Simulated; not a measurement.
## InAs: biaxial strain +1.67 %, plane normal [001], relaxed out of plane

Take InAs in the zinc blende structure (space group F-43m, No. 216; a = 6.1866 Å) as the base. Axes: x, y, z lie along the cube axes.

Now apply this change: tensile biaxial strain of 1.67 % in the plane normal to [001], as in epitaxy on a mismatched substrate; the out-of-plane cell vector and the atoms relax.

Computed with PBE, without spin-orbit coupling, earlier PAW set. Γ-centred 9×9×9 mesh, Fermi–Dirac width 0.05 eV.

The volume per atom rises by 0.45 Å³ to 30.05 Å³ and the space group becomes I-4m2 (No. 119) (base: F-43m (No. 216)). The energy increases by 3.4 meV/atom and the pressure (mean of the normal stresses, compression positive) goes from zero to -0.7 GPa. The band gap changes from zero to 0.05 eV (uncertain: the edges found look like a band crossing or inverted bands; the changed cell) and the out-of-plane strain comes out as -1.78 % (rough). The mean in-plane stress (compression positive) is -1.1 GPa (rough).

Final structure (turned so that z lies along the plane normal):

```xyz
2
Lattice="4.4477 0.0000 0.0000 0.0000 4.4477 0.0000 2.2238 -2.2238 3.0381" Properties=species:S:1:pos:R:3 pbc="T T T"
As     2.2238     0.0000     1.5191
In     0.0000     0.0000     0.0000
```

Without a gap, meshes like the base's 9×9×9 leave anisotropic stresses uncertain by several tenths of a GPa, and small strain energies with them. Whether these cells are dynamically stable was not tested. The final runs are not spin-polarised. A zero or small gap of InAs can be the functional's error rather than a property of the material.
